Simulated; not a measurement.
The reference is NiP (space group Pbca, No. 61; a = 4.803 Å, b = 6.872 Å, c = 5.940 Å; non-magnetic).

Computed with plane-wave PAW DFT at the PBEsol level (unnamed code 420 eV), no spin-orbit coupling.

Before the change:

| Quantity | Value |
|---|---|
| Volume per atom | 12.25 Å³ |

Perturbation: hydrostatic tension (pressure −2 GPa).

Task: What happens to the volume per atom?

Result: The volume per atom grows by 0.15 Å³, from 12.25 Å³ to 12.40 Å³.

Load acts through the strain it causes; cell and atoms are relaxed under it. Stability against distortions was not tested. Starting moments died away, wholly or in part, for the base; another magnetic solution may exist. All final runs are without spin polarisation.
